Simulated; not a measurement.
SiC under load (space group I-4m2), the program with r2SCAN with spin-orbit coupling, rigid bands. Condition of this run: uniaxial stress along [001] of 5 GPa (compression positive) (the target of the relaxation). Band gap 1.49 eV, N_c = 4.82e18 cm⁻³ and N_v = 1.94e19 cm⁻³ at 300 K, conductivity masses along y (a = (0.00, 2.19, 2.14) Å; b = (2.19, 0.00, 2.14) Å; c = (2.19, 2.19, 0.00) Å) of 0.238 mₑ (electrons) and 0.723 mₑ (holes). Take k_BT = 0.02585 eV.

Q: A film of it is 5 nm thick, with its normal along the direction named. Estimate the confinement energies in an infinite well.

A: ħ²π²/(2m t²) = 0.376 eV·nm²/(m/mₑ × t²) gives 63.2 meV for electrons and 20.8 meV for holes, so the gap would widen to about 1.57 eV. Finite barriers and nonparabolic bands lower this, and with several valleys or bands the heaviest mass along the normal sets the lowest level, not this average.

Q: Find the intrinsic carrier density and the intrinsic Fermi level.

A: n_i = √(N_c N_v) exp(−E_g/2k_BT) = 9.67e18 × exp(−28.82) = 3.0e6 cm⁻³. The level lies (k_BT/2) ln(N_v/N_c) = 18 meV from mid-gap (positive towards the conduction band). Each 0.1 eV added to the gap lowers n_i by a factor of 6.9.

Q: What thermal injection velocity √(2k_BT/πm) limits a ballistic channel along the direction named?

A: 1.10e7 cm/s for electrons and 6.33e6 cm/s for holes, a ratio of √(m_h/m_e) = 1.74, for dilute carriers.

Rigid bands with the computed gap; masses take one relaxation time for all states. Geometry: cell and atoms relaxed with PBEsol.
